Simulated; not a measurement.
# W: response to strain

Consider W in the bcc (W type) structure (space group Im-3m, No. 229; relaxed with 0.1 eV smearing).

```
CELL_PARAMETERS angstrom
     -1.59190     1.59190     1.59190
      1.59190    -1.59190     1.59190
      1.59190     1.59190    -1.59190
ATOMIC_POSITIONS crystal
  W  0.00000 0.00000 0.00000
```

Cartesian axes are those of the cell as printed.

Strains are applied to the cell and any free atomic positions relax; under biaxial strain the out-of-plane vector relaxes too.

Calculations: unnamed code, PBE, PAW, cutoff 420 eV, spin-orbit coupling left out.

Notes on the quantities. energy relative to the base: free energy F; pressure: mean of the normal stresses, compression positive.

| case | energy relative to the base | space group | pressure |
|---|---|---|---|
| base | 0 meV/atom | Im-3m (No. 229) | 0.0 GPa |
| biaxial strain −3.42 %, plane normal [001], relaxed out of plane | +68 meV/atom | I4/mmm (No. 139) | 13.5 GPa |
| biaxial strain −3.08 %, plane normal [001], relaxed out of plane | +55 meV/atom | I4/mmm (No. 139) | 12.2 GPa |
| biaxial strain +0.94 %, plane normal [001], relaxed out of plane | +4.8 meV/atom | I4/mmm (No. 139) | -3.4 GPa |
| biaxial strain +4.55 %, plane normal [001], relaxed out of plane | +105 meV/atom | I4/mmm (No. 139) | -14.2 GPa |
| isotropic strain −5.83 % | +0.563 eV/atom | Im-3m (No. 229) | 79.0 GPa |
| uniaxial strain ε_yy = +2.84 % | +19 meV/atom | I4/mmm (No. 139) | -7.9 GPa |
| uniaxial strain ε_zz = +5.02 % | +58 meV/atom | I4/mmm (No. 139) | -13.1 GPa |
| uniaxial strain ε_zz = +5.38 % | (withheld) | I4/mmm (No. 139) | (withheld) |
| tensor shear ε_xz = +2.32 % | +15 meV/atom | Fmmm (No. 69) | 0.5 GPa |

Q: Complete the table.

A: 
- uniaxial strain ε_zz = +5.38 %, energy relative to the base: +66 meV/atom
- uniaxial strain ε_zz = +5.38 %, pressure: -13.8 GPa

Stability against distortions was not tested. The final runs are not spin-polarised.
